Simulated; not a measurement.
A structure of monoclinic HfO2 with Ge, 48 sites off equilibrium:

```yaml
crystal:
  lattice:
    - [10.32305, 0.00000, 0.00000]
    - [0.00000, 10.42402, 0.00000]
    - [-0.89830, 0.00000, 5.27654]
  atoms:
    - { symbol: Ge, position: [0.11757, 0.22825, 0.69363] }
    - { symbol: Hf, position: [0.13862, 0.72973, 0.70960] }
    - { symbol: Hf, position: [0.63754, 0.22691, 0.70587] }
    - { symbol: Hf, position: [0.63605, 0.72907, 0.70518] }
    - { symbol: Hf, position: [0.36220, 0.26801, 0.29044] }
    - { symbol: Hf, position: [0.36261, 0.77044, 0.29860] }
    - { symbol: Hf, position: [0.85916, 0.27428, 0.28729] }
    - { symbol: Hf, position: [0.86169, 0.77393, 0.28913] }
    - { symbol: Hf, position: [0.35812, 0.47307, 0.77826] }
    - { symbol: Hf, position: [0.36057, 0.98061, 0.81177] }
    - { symbol: Hf, position: [0.86136, 0.48021, 0.78921] }
    - { symbol: Hf, position: [0.86856, 0.98196, 0.79317] }
    - { symbol: Hf, position: [0.14020, 0.02458, 0.22904] }
    - { symbol: Hf, position: [0.13242, 0.52592, 0.20405] }
    - { symbol: Hf, position: [0.63832, 0.02063, 0.20528] }
    - { symbol: Hf, position: [0.63165, 0.52086, 0.19728] }
    - { symbol: O, position: [0.04400, 0.09804, 0.86219] }
    - { symbol: O, position: [0.03094, 0.58907, 0.84365] }
    - { symbol: O, position: [0.53372, 0.08630, 0.85206] }
    - { symbol: O, position: [0.53072, 0.58449, 0.84413] }
    - { symbol: O, position: [0.46057, 0.40883, 0.13542] }
    - { symbol: O, position: [0.47291, 0.90536, 0.14821] }
    - { symbol: O, position: [0.96332, 0.41531, 0.14345] }
    - { symbol: O, position: [0.96876, 0.91741, 0.14565] }
    - { symbol: O, position: [0.46812, 0.33593, 0.64132] }
    - { symbol: O, position: [0.46665, 0.83788, 0.64950] }
    - { symbol: O, position: [0.96998, 0.33722, 0.64466] }
    - { symbol: O, position: [0.96957, 0.84270, 0.64334] }
    - { symbol: O, position: [0.03364, 0.16891, 0.36393] }
    - { symbol: O, position: [0.03303, 0.66687, 0.34703] }
    - { symbol: O, position: [0.53824, 0.16208, 0.35422] }
    - { symbol: O, position: [0.53170, 0.66006, 0.35020] }
    - { symbol: O, position: [0.22037, 0.34376, 0.93035] }
    - { symbol: O, position: [0.22606, 0.86415, 0.98329] }
    - { symbol: O, position: [0.72347, 0.37236, 0.96833] }
    - { symbol: O, position: [0.73049, 0.87331, 0.96740] }
    - { symbol: O, position: [0.29480, 0.10367, 0.09357] }
    - { symbol: O, position: [0.27339, 0.61855, 0.02588] }
    - { symbol: O, position: [0.77647, 0.12920, 0.02633] }
    - { symbol: O, position: [0.77143, 0.62848, 0.02392] }
    - { symbol: O, position: [0.26006, 0.13397, 0.57779] }
    - { symbol: O, position: [0.27290, 0.62740, 0.52823] }
    - { symbol: O, position: [0.77907, 0.12371, 0.52882] }
    - { symbol: O, position: [0.77479, 0.62462, 0.52454] }
    - { symbol: O, position: [0.23158, 0.38849, 0.44039] }
    - { symbol: O, position: [0.22850, 0.88417, 0.48443] }
    - { symbol: O, position: [0.72708, 0.37995, 0.46985] }
    - { symbol: O, position: [0.72706, 0.87932, 0.47009] }
```

All values below come from PBE (plane waves to 420 eV, PAW). Spin–orbit coupling is left out. Its k-point mesh 2×2×4, Fermi–Dirac width 0.01 eV.

Q: What forces act on the atoms (eV/Å, in the order given), and what is the pressure?

A: 
```csv
atom,Fx,Fy,Fz
Ge1,0.118,0.109,0.003
Hf2,0.087,0.019,0.199
Hf3,0.154,0.056,0.220
Hf4,0.122,0.052,0.175
Hf5,-0.143,-0.050,-0.190
Hf6,-0.094,-0.039,-0.214
Hf7,-0.115,-0.182,-0.177
Hf8,-0.158,-0.045,-0.175
Hf9,-0.182,-0.099,-0.225
Hf10,-0.132,0.008,-0.330
Hf11,-0.139,0.009,-0.288
Hf12,-0.244,0.132,-0.284
Hf13,0.002,0.141,0.125
Hf14,0.110,-0.122,0.152
Hf15,0.177,-0.061,0.253
Hf16,0.193,-0.084,0.279
O17,0.095,0.110,-0.028
O18,-0.125,-0.038,-0.017
O19,-0.131,0.014,-0.015
O20,-0.093,0.020,-0.065
O21,0.138,0.073,0.022
O22,0.186,0.042,0.054
O23,0.185,0.069,0.033
O24,0.089,-0.043,0.069
O25,0.163,-0.011,0.020
O26,0.098,0.009,0.035
O27,-0.029,0.080,0.143
O28,0.168,-0.059,0.020
O29,-0.058,-0.028,0.038
O30,-0.089,0.021,-0.016
O31,-0.135,-0.002,-0.092
O32,-0.143,0.066,0.001
O33,-0.056,-0.221,-0.059
O34,-0.075,-0.009,0.132
O35,-0.092,-0.051,0.043
O36,-0.125,-0.093,0.068
O37,0.058,0.074,0.069
O38,0.103,0.092,-0.090
O39,0.063,0.047,-0.025
O40,0.113,0.082,-0.034
O41,-0.029,0.048,0.002
O42,0.124,-0.086,-0.056
O43,0.065,-0.101,-0.080
O44,0.098,-0.088,-0.115
O45,-0.102,0.008,0.160
O46,-0.057,-0.008,0.061
O47,-0.056,0.080,0.086
O48,-0.109,0.061,0.115
```

Pressure: -0.28 GPa.
